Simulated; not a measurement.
**A computed series for Sb: response to strain**

Consider Sb (space group R-3m, No. 166; a = 4.320 Å, c = 11.023 Å (hexagonal axes); relaxed with 0.1 eV smearing). Axes: x lies along a and z along c of the hexagonal cell.

Strains are applied to the cell and any free atomic positions relax; under biaxial strain the out-of-plane vector relaxes too.

Level of theory: PBE-D3(BJ), no spin-orbit coupling.

Notes on the quantities. energy relative to the base: free energy F; pressure: mean of the normal stresses, compression positive.

| case | energy relative to the base | volume per atom | pressure |
|---|---|---|---|
| base | 0 meV/atom | 29.69 Å³ | 0.0 GPa |
| biaxial strain +0.25 %, plane normal [001], relaxed out of plane | +0.1 meV/atom | 29.75 Å³ | -0.2 GPa |
| biaxial strain +0.44 %, plane normal [001], relaxed out of plane | +0.3 meV/atom | 29.80 Å³ | -0.3 GPa |
| isotropic strain +1.12 % | ? | 30.70 Å³ | -1.4 GPa |
| isotropic strain +2.43 % | +21 meV/atom | 31.91 Å³ | -2.8 GPa |
| uniaxial strain ε_yy = −0.40 % | +0.1 meV/atom | 29.57 Å³ | 0.2 GPa |
| uniaxial strain ε_yy = +4.19 % | +15 meV/atom | 30.93 Å³ | -1.9 GPa |
| uniaxial strain ε_zz = −5.74 % | +18 meV/atom | 27.98 Å³ | ? |

Question: Some entries are withheld; estimate them.

Answer: 
- isotropic strain +1.12 %, energy relative to the base: +4.6 meV/atom
- uniaxial strain ε_zz = −5.74 %, pressure: 2.5 GPa

Whether these cells are dynamically stable was not tested.
